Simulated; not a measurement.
NiAs-type NiSb, treated with LDA (plane waves, PAW).

Settings: plane-wave cutoff 520 eV, 18×18×12 k mesh (along the axes of the cell as run), Fermi–Dirac smearing of 0.074 eV (set automatically), no spin polarisation, scalar-relativistic PAW data made under PBE.

Computed at the level's own relaxed cell.

Hill averages of the elastic tensor: K = 139.9 GPa, G = 61.5 GPa. Volume 16.381 Å³/atom, mean atomic mass 90.227 u.

Question: Work out the density, the sound velocities of a polycrystal and the elastic Debye temperature, and Pugh's ratio at this level.

Answer: ρ = 1.66054 × 90.227/16.381 = 9.146 g/cm³. v_l = √[(K + 4G/3)/ρ] = 4.926 km/s and v_t = √(G/ρ) = 2.593 km/s. The mean follows from 3/v_m³ = 1/v_l³ + 2/v_t³: v_m = 2.899 km/s. Θ_D = (ħ/k_B) v_m (6π²/V)^(1/3) = 76.38 K Å s/km × 2.899 × 1.5347 Å⁻¹ = 340 K, counting all atoms of the cell. K/G = 2.27, to be set beside Pugh's rough bound of 1.75 between brittle and ductile metals.

The program is a code for electronic structure.
